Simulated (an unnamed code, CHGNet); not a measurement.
## Lattice parameter a of NiAs-type CoSb at several levels of theory

No measured value is used here.

```
level (code)      value (Å)
----------------  ---------
CHGNet 0.3.0          3.972
LDA (unnamed code)            [?]
PBE (unnamed code)          3.881
PBE+SOC (unnamed code)      3.881
PBEsol (unnamed code)       3.825
r²SCAN (unnamed code)         [?]
PBE0 (unnamed code)         3.808
```

Q: Some entries are withheld; supply them.

A: 
- LDA (unnamed code), value (Å): 3.789
- r²SCAN (unnamed code), value (Å): 3.848

The crystal itself was run without spin with LDA, PBE, PBEsol, r²SCAN, PBE0; a magnetic state was not tried in these runs. PBE0: the run has no spin polarisation, so it can have missed a magnetic state. Cutoffs and k meshes differ between the levels. The unnamed code's density-functional and Hartree–Fock values are scalar-relativistic unless marked +SOC, with PAW data made under PBE.

Machine-learned potentials (CHGNet 0.3.0) are trained on DFT data: a solid inside that data is no test of them.
